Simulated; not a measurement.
## Cu-slab (√7×√7) on MoSe2 (2×2), started at parallel, shifted by (1/3,2/3) (MoSe2 trigonal-prismatic (1H); layers strained to one cell); the local minimum reached from a spacing of 2.9 Å, and another start can end elsewhere

All values below come from PBE+D3(BJ) (plane waves to 420 eV, PAW). Spin–orbit coupling is left out; the runs are not spin-polarised. Its k-point mesh 6×6×1, Fermi–Dirac width 0.05 eV. A dipole correction is on.

- height difference between the highest Se atom and the lowest Cu atom (both facing layers are slightly rumpled): 2.37 Å
- step of the vacuum level across the stack (top less bottom): +0.69 eV
- in-plane strain of Cu-slab against the same thin slab relaxed alone: -0.3 %
- interaction energy of the frozen layers: -84.5 meV/Å²
- interaction energy without the D3 term at this geometry: -8.7 meV/Å²
- work functions of the lower and upper faces: 4.28 and 4.97 eV
- estimate of the barrier from a rigid shift of the sheet's edges: withheld, since binding this strong or this close can mix the sheet's bands with the metal's
- work function of the Cu slab alone, frozen as in the stack, on the side that faces the sheet: 4.94 eV
- electron barrier by the Schottky–Mott rule, from the layers frozen as in the stack: 1.24 eV

```xyz
40
Lattice="6.5646 0.0000 0.0000 -3.2823 5.6851 0.0000 0.0000 0.0000 30.4230" Properties=species:S:1:pos:R:3 pbc="T T T"
Se     1.6442     0.9469     9.3051
Se     0.0000     3.7901     9.3079
Se     4.9224     0.9505     9.3051
Se     3.2802     3.7877     9.3051
Mo     0.0037     1.8889    10.9767
Mo    -1.6483     4.7374    10.9767
Mo     3.2823     1.8950    10.9787
Mo     1.6446     4.7439    10.9767
Se     1.6496     0.9406    12.6815
Se     0.0000     3.7901    12.6339
Se     4.9252     0.9582    12.6815
Se     3.2721     3.7862    12.6815
Cu     0.4928     1.3447    15.0873
Cu     0.0000     3.7901    15.0558
Cu     2.8001     0.5381    15.0805
Cu     2.3483     2.9911    15.0805
Cu     1.8713     5.4394    15.0873
Cu     4.6985     2.1559    15.0805
Cu    -2.3641     4.5860    15.0873
Cu     0.9386     2.7083    17.1471
Cu     0.4676     5.1438    17.1471
Cu     3.2823     1.8950    17.1438
Cu     2.8043     4.3384    17.1649
Cu     5.6373     1.0873    17.1649
Cu    -1.4062     3.5181    17.1471
Cu     1.4052     0.2594    17.1649
Cu     1.8756     1.6243    19.2235
Cu     1.4067     4.0608    19.2317
Cu     4.2201     0.8122    19.2235
Cu     3.7512     3.2486    19.2235
Cu     6.5646     0.0000    19.2390
Cu    -0.4689     2.4365    19.2317
Cu    -0.9378     4.8729    19.2317
Cu     0.4689     1.3536    21.3274
Cu     0.0000     3.7901    21.3288
Cu     2.8134     0.5414    21.3209
Cu     2.3445     2.9779    21.3209
Cu     1.8756     5.4144    21.3274
Cu     4.6890     2.1657    21.3209
Cu    -2.3445     4.6022    21.3274
```
